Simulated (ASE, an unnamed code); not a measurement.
One thermal frame of SrTe (rock salt), cell Sr32Te32, with the crystal as the starting point [in the CHGNet run: it stayed crystalline; mean temperature 303 K (target 300 K); density 4.61 g/cm³, volume +5 % from the start crystal's], 300 K, computed in the unnamed code (plane waves, PAW) at several levels on the same positions and k-sampling (Γ only); no spin polarisation or spin-orbit coupling.

The frame comes from MD with CHGNet (ASE). The base level is PBE, large-core Te (cutoff 420 eV), whose static pressure on this k-sampling is 0.3 GPa. On the run's last frame a denser k-mesh moved the forces by 0.029 eV/Å rms, the static pressure by -0.31 GPa and the free energy by -32 meV/atom, which is about how far such values are converged. CHGNet's forces on these frames are only 0.60 times the DFT ones, so the atoms are displaced more than DFT's own dynamics would at this temperature. That check is the base level's. Differences between levels on one k-sampling err less than the absolute values. Cutoffs of the other levels: 500 eV for r2SCAN, the files' default (420 eV for most) otherwise. Volume per atom 38.79 Å³.

```
level               static pressure less the base's (GPa)  rms force change from the base (eV/Å)  gap at the supercell's Γ (eV)                      cost
------------------  -------------------------------------  -------------------------------------  -----------------------------  ------------------------
PBE, large-core Te                                      0                                      0                           1.71                    (base)
r2SCAN                                               -0.2                                   0.04                              …  roughly 2.8 core-minutes
```

**Question.** What belongs in the gaps?

**Answer.** 
- r2SCAN, gap at the supercell's Γ (eV): 2.10

The unnamed code is a program for electronic structure.
